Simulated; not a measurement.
Surface energy of the (10-10) surface of TiB2 in its 1x1 cell (cut with top plane B, bottom plane B), outermost plane spacing 0.88 Å in the ideal cut, worked from total energies, which count from the potentials' own zero.

Computed with PBE (plane waves to 420 eV, PAW).

Set-up: 12 atoms, B8Ti4, 9.6 Å thick at the start (thin: gaps and levels are the slab's own); mesh 12x12x1; 0.1 eV smearing; dipole correction on; all atoms relaxed; held to the start's symmetry, so lower structures may exist; no spin, no spin-orbit, no U.

```
quantity                                               value
--------------------------------------------  --------------
slab, B8Ti4                                   -11252.9741 eV
bulk cell, B2Ti, on the slab's in-plane mesh   -2814.6941 eV
area of one face                                    9.773 Å²
```

Problem. What surface energy follows, as the mean over the slab's two faces?

Solution. the slab holds N = 4 bulk cells, so E(slab) − N·E(bulk) = 5.802 eV. Divided by 2A = 19.55 Å² this is 296.8 meV/Å², and with 1 eV/Å² = 16.02 J/m², γ = 4.76 J/m².
